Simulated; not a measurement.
```yaml
crystal:
  lattice:
    - [4.18638, 0.00000, 0.00000]
    - [0.00000, 4.18638, 0.00000]
    - [0.00000, 0.00000, 33.02501]
  atoms:
    - { symbol: Pb, position: [0.00000, 0.00000, 0.00701] }
    - { symbol: O, position: [0.50000, 0.50000, 0.99584] }
    - { symbol: Zr, position: [0.50000, 0.50000, 0.06556] }
    - { symbol: O, position: [0.50000, 0.00000, 0.05559] }
    - { symbol: O, position: [0.00000, 0.50000, 0.05559] }
    - { symbol: Pb, position: [0.00000, 0.00000, 0.13918] }
    - { symbol: O, position: [0.50000, 0.50000, 0.12556] }
    - { symbol: Zr, position: [0.50000, 0.50000, 0.19456] }
    - { symbol: O, position: [0.50000, 0.00000, 0.18574] }
    - { symbol: O, position: [0.00000, 0.50000, 0.18574] }
    - { symbol: Pb, position: [0.00000, 0.00000, 0.26881] }
    - { symbol: O, position: [0.50000, 0.50000, 0.25486] }
    - { symbol: Zr, position: [0.50000, 0.50000, 0.32387] }
    - { symbol: O, position: [0.50000, 0.00000, 0.31516] }
    - { symbol: O, position: [0.00000, 0.50000, 0.31516] }
    - { symbol: Pb, position: [0.00000, 0.00000, 0.39800] }
    - { symbol: O, position: [0.50000, 0.50000, 0.38420] }
    - { symbol: Zr, position: [0.50000, 0.50000, 0.45308] }
    - { symbol: O, position: [0.50000, 0.00000, 0.44453] }
    - { symbol: O, position: [0.00000, 0.50000, 0.44453] }
    - { symbol: K, position: [0.00000, 0.00000, 0.51846] }
    - { symbol: O, position: [0.50000, 0.50000, 0.51355] }
    - { symbol: Nb, position: [0.50000, 0.50000, 0.57606] }
    - { symbol: O, position: [0.50000, 0.00000, 0.57434] }
    - { symbol: O, position: [0.00000, 0.50000, 0.57434] }
    - { symbol: K, position: [0.00000, 0.00000, 0.63616] }
    - { symbol: O, position: [0.50000, 0.50000, 0.63403] }
    - { symbol: Nb, position: [0.50000, 0.50000, 0.69709] }
    - { symbol: O, position: [0.50000, 0.00000, 0.69509] }
    - { symbol: O, position: [0.00000, 0.50000, 0.69509] }
    - { symbol: K, position: [0.00000, 0.00000, 0.75647] }
    - { symbol: O, position: [0.50000, 0.50000, 0.75485] }
    - { symbol: Nb, position: [0.50000, 0.50000, 0.81798] }
    - { symbol: O, position: [0.50000, 0.00000, 0.81596] }
    - { symbol: O, position: [0.00000, 0.50000, 0.81596] }
    - { symbol: K, position: [0.00000, 0.00000, 0.87726] }
    - { symbol: O, position: [0.50000, 0.50000, 0.87568] }
    - { symbol: Nb, position: [0.50000, 0.50000, 0.93923] }
    - { symbol: O, position: [0.50000, 0.00000, 0.93747] }
    - { symbol: O, position: [0.00000, 0.50000, 0.93747] }
```

Computed with PBE (plane waves to 420 eV, PAW). Scalar-relativistic, without spin–orbit coupling; the runs are not spin-polarised; with elements this heavy it can move edges by tenths of an eV. Its k-point mesh 9×9×1, Fermi–Dirac width 0.05 eV.

This cell holds two materials in layers. Name them, and give its main results.

A (001) superlattice of 4 unit cells of PbZrO3 and 4 of KNbO3 (both in the cubic perovskite type), in-plane lattice that of PbZrO3; the cell holds Pb4O24Zr4K4Nb4 (PbZrO3 and KNbO3 held in this type, which need not be the stable form; untilted, as the cell's symmetry holds it, where a distortion can lie lower; ending in P4mm with a mean c/a of 0.99, so no longer cubic).
The strain of bulk KNbO3 held on this lattice, in plane and along the normal comes out as +3.97 %, then -1.37 % and the band offsets is not given, since the middle of a layer isn't like its bulk (the averaged potential bends, or planes rumple or pair).
